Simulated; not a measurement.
**A computed series for CdGa2Te4: response to strain**

Base system: CdGa₂Te₄ (space group I-4, No. 82; a = 6.105 Å, c = 11.788 Å).

Strains are applied to the cell and any free atomic positions relax.

Calculations: PBEsol (PAW; 420 eV plane waves; no spin-orbit coupling).

Notes on the quantities. energy relative to the base: free energy F.

| case | smallest direct gap | band gap | energy relative to the base |
|---|---|---|---|
| base | 1.13 eV | 1.13 eV | 0 meV/atom |
| isotropic strain −3.00 % | 1.05 eV | 0.77 eV | +28 meV/atom |
| isotropic strain −2.25 % | 1.15 eV | 0.87 eV | +15 meV/atom |
| isotropic strain −1.50 % | 1.18 eV | 0.96 eV | +6.5 meV/atom |
| isotropic strain −0.75 % | 1.16 eV | 1.05 eV | +1.6 meV/atom |

With Te present, leaving out spin-orbit coupling can change the band edges. Whether these cells are dynamically stable was not tested.
